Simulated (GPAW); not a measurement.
# A short convergence ladder for Br (Cmce, 4 atoms in the cell)

```
Br
1.0
    2.23328    -3.32499     0.00000
    2.23328     3.32499     0.00000
    0.00000     0.00000     8.69384
Br
4
Direct
  0.86100   0.86100   0.88900
  0.63900   0.63900   0.38900
  0.36100   0.36100   0.61100
  0.13900   0.13900   0.11100
```

Base method: PBE, GPAW PAW datasets PBE (gpaw-data 1.0.1) (plane waves; GPAW).

Base settings: mode = pw; ecut = 550 eV; xc = PBE; kpts = 3 3 2; mesh shift (steps) = 0 0 0; occupations.name = fermi-dirac; occupations.width = 0.02 eV; nbands = -6; convergence.density = 1e-05 e/electron; convergence.energy = 1e-05 eV/electron.

**The force threshold of a relaxation**

On Br (Cm, 4 atoms in the cell): one atom moved by 0.15 angstrom.

In this ladder: optimizer = BFGS.

The mesh stays at the base's, so the ladder's end is converged at best in this setting alone.

Only quantities that move along the ladder and can be compared are tabulated; the gap is left out on so coarse a mesh.

| fmax | free energy less the last step's (meV/atom) | largest force left (eV/Å) | relaxation steps |
|---|---|---|---|
| 0.2 eV/Å | 3.50 | 0.1947 | 3 |
| 0.1 eV/Å | 0.24 | 0.0747 | 10 |
| 0.05 eV/Å | 0.14 | 0.0349 | 12 |
| 0.03 eV/Å | 0.01 | 0.0202 | 17 |
| 0.02 eV/Å | 0.00 | 0.0042 | 18 |
| 0.01 eV/Å | 0.00 | 0.0042 | 18 |
| 0.005 eV/Å | 0.00 | 0.0042 | 18 |
| 0.002 eV/Å | 0.00 | 0.0015 | 24 |
| 0.001 eV/Å | 0.00 | 0.0010 | 27 |

Coarsest fmax that holds the largest force left within 0.005 eV/Å of the last step, with all finer ones: 0.02 eV/Å; the step before is off by 0.019 eV/Å.

Coarsest fmax that holds the free energy within 1 meV/atom of the last step, with all finer ones: 0.1 eV/Å; the step before is off by 3.5 meV/atom.

On the base run: the starting cell has typed, rounded lattice constants, without a prior relaxation at this level. Its lattice was rescaled by up to half a per cent.
